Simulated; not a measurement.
Start from a 10-atom supercell of LiTaO$_{3}$ (space group R3c, No. 161; a = 5.1918 Å, c = 13.9220 Å (hexagonal axes)) at its relaxed geometry.

Computed with PBE/PAW, spin-orbit coupling left out.

Base values:

| Quantity | Result |
|---|---|
| Pressure | 0.0 GPa |
| Distance from the defect site to its nearest host atom (a single Ta; the second Ta neighbour is at 2.09 Å) | 1.92 Å |

Perturbation: one O atom is removed, atoms relaxed at fixed cell, starting from a slightly rattled geometry.

Q: What happens to the pressure?

A: The pressure goes from zero to 0.4 GPa.

Q: How does this affect the distance from the defect site to that nearest Ta atom?

A: The distance from the defect site to that Ta atom rises by about 0.1 Å.

Q: What happens to the largest displacement of a host atom from its site in the perfect cell?

A: The largest displacement of a host atom from its site in the perfect cell amounts to 0.14 Å.

In so small a cell the defect repeats every few ångströms: this is an ordered compound, not a dilute defect. Seeded moments were not kept for O vacancy. The defect cell is spin-polarised and ends with 0.0 μB.
